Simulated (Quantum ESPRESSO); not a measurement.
The steps of a band-structure calculation for Fe₂LuB₂ (I4/mmm, 5 atoms in the cell) with Quantum ESPRESSO.

Computed with PBEsol, PSlibrary ultrasoft (PBE) pseudopotentials (plane waves; Quantum ESPRESSO 7.5).

Step 1 (scf):

```fortran
&CONTROL
    calculation = 'scf'
    prefix = 'pwscf'
    outdir = './tmp/'
    pseudo_dir = './'
    verbosity = 'high'
    tprnfor = .true.
    tstress = .true.
/
&SYSTEM
    ibrav = 0
    nat = 5
    ntyp = 3
    ecutwfc = 55
    ecutrho = 440
    occupations = 'smearing'
    smearing = 'gauss'
    degauss = 0.0036749
    nspin = 2
    starting_magnetization(1) = 0.500
    input_dft = 'pbesol'
/
&ELECTRONS
    conv_thr = 1.0d-10
    mixing_beta = 0.4
/
ATOMIC_SPECIES
Fe    55.8450  Fe.pbe-n-rrkjus_psl.1.0.0.UPF
Lu   174.9668  Lu.pbe-spdn-rrkjus_psl.1.0.0.UPF
B     10.8100  B.pbe-n-rrkjus_psl.1.0.0.UPF
ATOMIC_POSITIONS {angstrom}
Fe    0.0000000000    1.7495000000    2.3220000000
Fe    1.7495000000    0.0000000000    2.3220000000
Lu    0.0000000000    0.0000000000    0.0000000000
B     0.0000000000    0.0000000000    3.4830000000
B     0.0000000000    0.0000000000    5.8050000000
K_POINTS {automatic}
4 4 4  0 0 0
CELL_PARAMETERS {angstrom}
  -1.7495000000     1.7495000000     4.6440000000
   1.7495000000    -1.7495000000     4.6440000000
   1.7495000000     1.7495000000    -4.6440000000
```

Step 2 (bands):

```fortran
&CONTROL
    calculation = 'bands'
    prefix = 'pwscf'
    outdir = './tmp/'
    pseudo_dir = './'
    verbosity = 'high'
/
&SYSTEM
    ibrav = 0
    nat = 5
    ntyp = 3
    ecutwfc = 55
    ecutrho = 440
    occupations = 'smearing'
    smearing = 'gauss'
    degauss = 0.0036749
    nbnd = 25
    nspin = 2
    starting_magnetization(1) = 0.500
    input_dft = 'pbesol'
/
&ELECTRONS
    conv_thr = 1.0d-10
    startingwfc = 'random'
    diago_thr_init = 1.0d-6
    diagonalization = 'cg'
/
ATOMIC_SPECIES
Fe    55.8450  Fe.pbe-n-rrkjus_psl.1.0.0.UPF
Lu   174.9668  Lu.pbe-spdn-rrkjus_psl.1.0.0.UPF
B     10.8100  B.pbe-n-rrkjus_psl.1.0.0.UPF
ATOMIC_POSITIONS {angstrom}
Fe    0.0000000000    1.7495000000    2.3220000000
Fe    1.7495000000    0.0000000000    2.3220000000
Lu    0.0000000000    0.0000000000    0.0000000000
B     0.0000000000    0.0000000000    3.4830000000
B     0.0000000000    0.0000000000    5.8050000000
K_POINTS {crystal_b}
13
  0.00000000   0.00000000   0.00000000  13  ! G
 -0.50000000   0.50000000   0.00000000   2  ! X
 -0.50000000   0.50000000  -0.07095998   8  ! Y
 -0.28547999   0.28547999  -0.28547999  10  ! S
  0.00000000   0.00000000   0.00000000   7  ! G
  0.50000000   0.50000000  -0.50000000   8  ! Z
  0.28547999   0.71452001  -0.71452001   4  ! S1
  0.00000000   0.50000000  -0.50000000   9  ! N
 -0.25000000   0.75000000  -0.25000000   4  ! P
  0.07095998   0.92904002  -0.50000000  11  ! Y1
  0.50000000   0.50000000  -0.50000000   1  ! Z
 -0.50000000   0.50000000   0.00000000   3  ! X
 -0.25000000   0.75000000  -0.25000000   1  ! P
CELL_PARAMETERS {angstrom}
  -1.7495000000     1.7495000000     4.6440000000
   1.7495000000    -1.7495000000     4.6440000000
   1.7495000000     1.7495000000    -4.6440000000
```

Step 3 (bands.x):

```fortran
&BANDS
    prefix = 'pwscf'
    outdir = './tmp/'
    filband = 'bands.dat'
    lsym = .false.
/
```

Output of bands (abridged):

```
     file Fe.pbe-n-rrkjus_psl.1.0.0.UPF: wavefunction(s)  3D renormalized
     file Lu.pbe-spdn-rrkjus_psl.1.0.0.UPF: wavefunction(s)  5P renormalized
     file B.pbe-n-rrkjus_psl.1.0.0.UPF: wavefunction(s)  2S renormalized

     Atomic positions and unit cell read from directory:
     ./tmp/pwscf.save/

     Message from routine setup:
     using ibrav=0 with symmetry is DISCOURAGED, use correct ibrav instead
     G-vector sticks info
   [... lines left out ...]
     unit-cell volume          =     383.6867 (a.u.)^3
     atomic species   magnetization
   [... lines left out ...]

          k = 0.0000 0.0000 0.0000 (  2621 PWs)   bands (ev):

   -41.9759 -12.8078 -12.7301 -12.7301   2.4016   6.4201   7.1923   9.2501
     9.2501   9.4848  10.3370  11.3910  11.3910  11.8364  12.1113  12.5286
    12.7605  12.7605  13.1892  13.5873  16.6725  16.6725  18.4255  18.5051
    20.3669

          k = 0.0578-0.0578 0.0000 (  2629 PWs)   bands (ev):

   -41.9756 -12.8069 -12.7344 -12.7336   2.4419   6.4260   7.2309   9.1955
     9.2650   9.5185  10.3003  11.3373  11.4357  11.8155  12.1185  12.5060
    12.6700  12.7606  13.1864  13.6627  16.3934  16.7340  18.5115  18.6328
    20.1212

   [... 79 blocks of this kind left out ...]

 ------ SPIN DOWN ----------

          k = 0.0000 0.0000 0.0000 (  2621 PWs)   bands (ev):

   -41.9845 -12.8211 -12.7429 -12.7429   2.3989   6.7294   7.3561   9.9428
     9.9428  10.2927  10.7516  11.9194  11.9194  12.7346  12.7939  13.1844
    13.4017  13.4017  13.9960  14.6706  17.0264  17.0265  18.3941  18.4777
    20.3121

          k = 0.0578-0.0578 0.0000 (  2629 PWs)   bands (ev):

   -41.9842 -12.8202 -12.7472 -12.7464   2.4391   6.7298   7.3954   9.8737
     9.9518  10.3293  10.7408  11.8061  11.9576  12.7463  12.8043  13.1970
    13.3851  13.3936  13.9706  14.6939  16.7182  17.0815  18.4962  18.6231
    20.4659

   [... 79 blocks of this kind left out ...]
```

Output of bands.x (abridged):

```
     Reading xml data from directory:

     ./tmp/pwscf.save/
     file Fe.pbe-n-rrkjus_psl.1.0.0.UPF: wavefunction(s)  3D renormalized
     file Lu.pbe-spdn-rrkjus_psl.1.0.0.UPF: wavefunction(s)  5P renormalized
     file B.pbe-n-rrkjus_psl.1.0.0.UPF: wavefunction(s)  2S renormalized

     G-vector sticks info
     --------------------
     sticks:   dense  smooth     PW     G-vecs:    dense   smooth      PW
     Sum        2885    1439    427                59819    21081    3479

     Reading collected, re-writing distributed wavefunctions
     high-symmetry point:  0.0000 0.0000 0.0000   x coordinate   0.0000
     high-symmetry point:  0.7519-0.7519 0.0000   x coordinate   1.0634
     high-symmetry point:  0.6452-0.8586 0.0000   x coordinate   1.2143
     high-symmetry point:  0.0000-0.8586 0.0000   x coordinate   1.8595
     high-symmetry point:  0.0000 0.0000 0.0000   x coordinate   2.7181
     high-symmetry point:  0.0000 0.0000 0.5665   x coordinate   3.2847
   [... 2 lines left out ...]
     high-symmetry point:  0.7519-0.7519 0.2833   x coordinate   4.9845
     high-symmetry point:  0.6452-0.6452 0.5665   x coordinate   5.3055
     high-symmetry point:  0.0000 0.0000 0.5665   x coordinate   6.2179
     high-symmetry point:  0.7519-0.7519 0.0000   x coordinate   6.2179
     high-symmetry point:  0.7519-0.7519 0.2833   x coordinate   6.5012

     Plottable bands (eV) written to file bands.dat.gnu
     Bands written to file bands.dat

   JOB DONE.
```

The starting cell comes from a database of published, mostly measured structures (it also holds non-ambient and calculated ones), without a prior relaxation at this level. The Lu pseudopotential keeps the filled 4f shell in the core, so the occupied Lu 4f bands are missing from this band structure. The magnetic order is ferromagnetic, as reached from the typed start; others were not searched systematically. The 4×4×4 mesh is coarse for a magnetic metal, so the spin splitting may shift on a denser one. In the bands step, Quantum ESPRESSO warned of one eigenvalue that was not converged. As `spin_component` is unset, bands.x writes only the spin-up bands; the spin-down bands need a second run with `spin_component = 2` and another `filband`.
